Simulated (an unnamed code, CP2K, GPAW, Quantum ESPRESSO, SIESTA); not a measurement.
**ZnGa2Se4 (I-4, 7 atoms in the cell) computed with different codes at matched settings**

Self-consistent single point.

```yaml
crystal:
  lattice:
    - [-2.73430, 2.73430, 5.38515]
    - [2.73430, -2.73430, 5.38515]
    - [2.73430, 2.73430, -5.38515]
  atoms:
    - { symbol: Zn, position: [0.50000, 0.50000, 0.00000] }
    - { symbol: Ga, position: [0.25000, 0.75000, 0.50000] }
    - { symbol: Ga, position: [0.00000, 0.00000, 0.00000] }
    - { symbol: Se, position: [0.63213, 0.12506, 0.02155] }
    - { symbol: Se, position: [0.87494, 0.89649, 0.50707] }
    - { symbol: Se, position: [0.10351, 0.61058, 0.97845] }
    - { symbol: Se, position: [0.38942, 0.36787, 0.49293] }
```

Shared settings, as the unnamed code writes them: kpoints.mp_grid.grid = 3 3 3; scf.occupations.method = fermi_dirac; scf.occupations.width = 0.05 eV. Potentials and cutoffs stand in the table.

| code | model | pressure (GPa) | largest force (eV/Å) | gap on the mesh (eV) | cutoff |
|---|---|---|---|---|---|
| unnamed code | LDA (PW92), PAW files made with PBE | 0.50 | 0.312 | 1.508 | 420 eV |
| SIESTA | LDA PW92, numerical atomic orbitals DZP, PseudoDojo LDA standard norm-conserving potentials (rewritten from UPF to PSML) | 1.87 | 0.766 | 1.608 | grid 400 Ry |
| GPAW | LDA (Perdew-Wang 92), GPAW PAW datasets LDA (gpaw-data 1.0.1) | 1.17 | 0.446 | 1.537 | 850 eV |
| CP2K | LDA (Pade form), GPW, DZVP-MOLOPT-SR-GTH basis, GTH-PADE potentials (GTH_POTENTIALS) | 1.36 | 0.392 | 1.492 | grid 600 Ry |
| Quantum ESPRESSO | LDA (PZ), GBRV 1.5 ultrasoft (LDA) pseudopotentials | 0.53 | 0.337 | 1.496 | 50 Ry |

Gaps are read on the mesh.

The spread over the programs that give each value: pressure within 1.37 GPa; largest force within 0.454 eV/Å; gap on the mesh within 0.116 eV.

SIESTA and CP2K use small atom-centred bases, whose incompleteness enters pressures, forces and empty levels differently from a plane-wave cutoff. The unnamed code's pressure is given at a fixed set of plane waves, as the other plane-wave codes print theirs. The same LDA comes in different parametrisations, which differ slightly. GPAW's dataset for Ga keeps the 3d electrons in the frozen core (42 valence electrons in the cell), while the potentials of CP2K (62) and Quantum ESPRESSO (82) treat them as valence, so GPAW's pressure and forces are not a like-for-like comparison. In the pressure, SIESTA (by 1.33) lies more than 1 GPa from the median of the plane-wave programs. In the force vectors, SIESTA (by 0.460) and GPAW (by 0.128) lie more than 0.08 eV/Å from the median of the plane-wave programs.

The starting cell comes from a database of computed structures (which also holds hypothetical and non-ambient phases and stackings), without a prior relaxation at this level. Its lattice was rescaled by a random factor within 2.5 % of one.

Keys are those of the unnamed code.
